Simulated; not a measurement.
Cell and atoms of liquid or glassy (it is in mid-quench) Sn30O60: The frame is taken from the quench, at a set temperature of 1035 K (mean kinetic temperature of the ramp that ends there 1130 K), run with the CHGNet potential and a short-range wall. O atoms were pushed apart under 1.9 Å during the dynamics, to hinder bonds among them. The volume is set by the preparation, not predicted. It is a model cell: composition and starting density were chosen by hand, and all elements were melted together. Levels lie close to the Fermi energy in this frame, and no moments were tried. The stretch lasted under a few ps.

```
SnO2
1.0
   10.54981     0.00000     0.00000
    0.00000    10.54981     0.00000
    0.00000     0.00000    10.54981
Sn O
30 60
Direct
  0.95900   0.25231   0.92551
  0.81806   0.80770   0.03607
  0.29183   0.14988   0.24828
  0.27674   0.83544   0.73655
  0.96087   0.33895   0.56135
  0.66477   0.14544   0.73532
  0.23354   0.52831   0.70855
  0.84298   0.56794   0.31331
  0.41790   0.27620   0.54996
  0.05302   0.67461   0.53066
  0.41165   0.64548   0.48495
  0.94654   0.22822   0.25797
  0.88092   0.58237   0.80207
  0.46817   0.95881   0.48720
  0.92000   0.93373   0.70270
  0.61694   0.78324   0.77234
  0.19860   0.18250   0.79290
  0.27600   0.43981   0.21077
  0.66900   0.43355   0.59996
  0.65535   0.06954   0.23442
  0.70576   0.37982   0.03992
  0.10681   0.94275   0.02978
  0.07642   0.58101   0.02719
  0.44764   0.29190   0.91793
  0.57047   0.41858   0.31144
  0.13158   0.05155   0.52845
  0.39794   0.96891   0.00546
  0.94331   0.90201   0.32855
  0.27059   0.77641   0.24188
  0.45311   0.61746   0.99371
  0.09697   0.01890   0.70937
  0.38433   0.12857   0.43146
  0.11547   0.77622   0.11562
  0.33345   0.26725   0.08862
  0.25998   0.57394   0.07242
  0.71690   0.49905   0.19679
  0.24151   0.70043   0.57015
  0.87281   0.27733   0.10362
  0.09277   0.11388   0.93626
  0.33270   0.66894   0.82036
  0.16870   0.04307   0.34550
  0.10940   0.80190   0.36871
  0.08983   0.38340   0.99598
  0.35941   0.13341   0.89223
  0.94313   0.94869   0.52172
  0.59938   0.58364   0.42740
  0.46929   0.91713   0.83453
  0.62790   0.96474   0.39206
  0.29559   0.36906   0.80685
  0.53861   0.45142   0.93195
  0.40917   0.82119   0.36606
  0.07567   0.55112   0.80922
  0.61074   0.29967   0.45700
  0.89982   0.64092   0.98372
  0.86530   0.50248   0.61140
  0.68608   0.59197   0.72131
  0.38158   0.48648   0.57652
  0.72137   0.96938   0.09189
  0.30328   0.60400   0.31891
  0.63060   0.22844   0.92740
  0.93400   0.91198   0.92839
  0.29704   0.93484   0.58512
  0.00947   0.03537   0.16254
  0.83230   0.76728   0.21942
  0.02528   0.21289   0.45147
  0.02730   0.28645   0.74216
  0.45765   0.51433   0.16108
  0.87643   0.71316   0.45609
  0.40183   0.79195   0.07242
  0.50752   0.09953   0.62441
  0.12338   0.47948   0.54004
  0.24711   0.22481   0.61478
  0.45907   0.06712   0.17222
  0.25692   0.99197   0.13743
  0.83253   0.76340   0.78204
  0.65881   0.25600   0.19262
  0.86597   0.38467   0.36852
  0.81889   0.09900   0.32406
  0.14535   0.27077   0.24639
  0.63453   0.72119   0.96138
  0.50973   0.81388   0.61117
  0.83621   0.40753   0.90011
  0.01843   0.54825   0.22018
  0.09779   0.77060   0.69258
  0.71757   0.94200   0.70061
  0.77295   0.28028   0.64902
  0.53354   0.31565   0.70354
  0.24088   0.90503   0.89566
  0.39284   0.36033   0.35884
  0.86300   0.11986   0.80598
```

The numbers are results of PBE, scalar-relativistic without spin-orbit coupling (plane waves to 420 eV, PAW), not measurements. Sampling: the zone centre alone; Fermi-Dirac width 0.1 eV; no spin polarisation. One k-point is coarse where levels lie close to the Fermi energy, as here: forces can move by some tenths of an eV/Å on a denser mesh.

Question: What static pressure (without the ions' kinetic part) does the frame have on this sampling and cutoff?

Answer: 2.78 GPa

Question: Which atoms bear the largest forces, and how large is the r.m.s. force component?

Answer: Sn15 (4.99 eV/Å along [-0.37, -0.18, 0.91]), O84 (4.43 eV/Å along [-0.92, 0.29, 0.27]), O37 (4.04 eV/Å along [0.87, -0.48, -0.10]), Sn8 (3.63 eV/Å along [0.80, 0.60, -0.03]), Sn12 (3.60 eV/Å along [0.51, -0.26, 0.82]), O88 (3.28 eV/Å along [-0.46, 0.37, 0.81]), O38 (3.25 eV/Å along [-0.11, 0.11, -0.99]), Sn22 (2.89 eV/Å along [-0.77, 0.31, -0.56]). The r.m.s. component is 1.15 eV/Å.
